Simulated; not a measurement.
The reference is NbAs (space group I4_1md, No. 109; relaxed with 0.1 eV smearing).

```
NbAs
1.0
   -1.73693     1.73693     5.87465
    1.73693    -1.73693     5.87465
    1.73693     1.73693    -5.87465
Nb As
2 2
Direct
  0.99889   0.99889   0.00000
  0.74889   0.24889   0.50000
  0.41711   0.41711   0.00000
  0.16711   0.66711   0.50000
```

Cartesian axes are those of the cell as printed.

Calculations: plane-wave PAW DFT at the PBE level (unnamed code 420 eV), no spin-orbit coupling.

Strains are applied to the cell and any free atomic positions relax; under biaxial strain the out-of-plane vector relaxes too.

One change was made to it. Results:

```tsv
quantity	base	after
shortest interatomic distance	2.631 Å	2.655 Å
energy relative to the base (free energy F)	0 meV/atom	+32 meV/atom
pressure (mean of the normal stresses, compression positive)	0.0 GPa	-7.2 GPa
```

Task: Name the change that was made.
A) isotropic strain +0.15 %
B) uniaxial strain ε_xx = +4.87 %
C) isotropic strain +1.79 %
D) isotropic strain −2.35 %
E) biaxial strain +1.94 %, plane normal [001], relaxed out of plane

Result: B, uniaxial strain ε_xx = +4.87 %. For comparison, the energy relative to the base in the other runs: isotropic strain +1.79 % gives +24 meV/atom; isotropic strain +0.15 % gives +0.2 meV/atom; biaxial strain +1.94 %, plane normal [001], relaxed out of plane gives +12 meV/atom; isotropic strain −2.35 % gives +49 meV/atom.

Whether these cells are dynamically stable was not tested. All final runs are without spin polarisation.
